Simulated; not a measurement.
```yaml
crystal:
  lattice:
    - [-4.30157, 4.30407, 4.30264]
    - [4.30157, -4.30407, 4.30264]
    - [4.30157, 4.30407, -4.30264]
  atoms:
    - { symbol: Zn, position: [0.00022, 0.25068, 0.74954] }
    - { symbol: Mg, position: [0.99972, 0.50037, 0.49935] }
    - { symbol: Zn, position: [0.00114, 0.75068, 0.25046] }
    - { symbol: Zn, position: [0.25021, 0.99923, 0.74999] }
    - { symbol: Zn, position: [0.00105, 0.00031, 0.00074] }
    - { symbol: Mg, position: [0.24923, 0.24923, 0.50000] }
    - { symbol: Zn, position: [0.25021, 0.50022, 0.25098] }
    - { symbol: Mg, position: [0.50144, 0.75059, 0.75085] }
    - { symbol: Mg, position: [0.24923, 0.74923, 0.00000] }
    - { symbol: Mg, position: [0.50102, 0.00037, 0.50065] }
    - { symbol: Mg, position: [0.49973, 0.25059, 0.24915] }
    - { symbol: Zn, position: [0.74924, 0.49923, 0.74902] }
    - { symbol: Zn, position: [0.49957, 0.50031, 0.99926] }
    - { symbol: Zn, position: [0.74962, 0.74962, 0.50000] }
    - { symbol: Zn, position: [0.74924, 0.00022, 0.25001] }
    - { symbol: Zn, position: [0.74962, 0.24962, 0.00000] }
    - { symbol: O, position: [0.49714, 0.75248, 0.25002] }
    - { symbol: O, position: [0.49693, 0.99693, 0.00000] }
    - { symbol: O, position: [0.49714, 0.24712, 0.74466] }
    - { symbol: O, position: [0.75010, 0.49756, 0.25255] }
    - { symbol: O, position: [0.49693, 0.49693, 0.50000] }
    - { symbol: O, position: [0.74784, 0.75017, 0.99767] }
    - { symbol: O, position: [0.74501, 0.99756, 0.74745] }
    - { symbol: O, position: [0.00246, 0.25248, 0.25534] }
    - { symbol: O, position: [0.74716, 0.25024, 0.49692] }
    - { symbol: O, position: [0.00220, 0.50220, 0.00000] }
    - { symbol: O, position: [0.00246, 0.74712, 0.74998] }
    - { symbol: O, position: [0.25612, 0.00305, 0.25307] }
    - { symbol: O, position: [0.00220, 0.00220, 0.50000] }
    - { symbol: O, position: [0.25249, 0.25017, 0.00233] }
    - { symbol: O, position: [0.24999, 0.50305, 0.74693] }
    - { symbol: O, position: [0.25332, 0.75024, 0.50308] }
```

The mixing enthalpy is taken against the end members in the rock salt type (which need not be the stable form of ZnO), relaxed in the same cell and mesh.

Level of theory: PBE (plane waves to 420 eV, PAW). Scalar-relativistic, without spin–orbit coupling; PBE gaps are too small against experiment. Its k-point mesh 3×3×3, Fermi–Dirac width 0.01 eV.

Task: Give the composition and order of this alloy cell, and its volume, bond lengths, mixing enthalpy and gap.

Result: A 32-atom cell of (Mg,Zn)O started in the rock salt structure, site fractions Mg 0.375, Zn 0.625, short-range order -0.07 in the first shell of the mixed sites (0 is random, a negative value favours unlike neighbours), space group Ima2 at the end, a special quasirandom arrangement, which stands for a random alloy.
The volume per atom is 9.96 Å³ and the O–Zn bonds is 2.161 Å on average, from 2.147 to 2.180 (60). The Mg–O bonds comes out as 2.136 Å on average, from 2.125 to 2.153 (36) and the mixing enthalpy per site of the mixed sublattice comes out as -8 meV. The departure of the mean lattice parameter from Vegard's line is under 0.15 %, inside the noise of the relaxations and the PBE gap over the mesh and listed points off it is 1.51 eV.
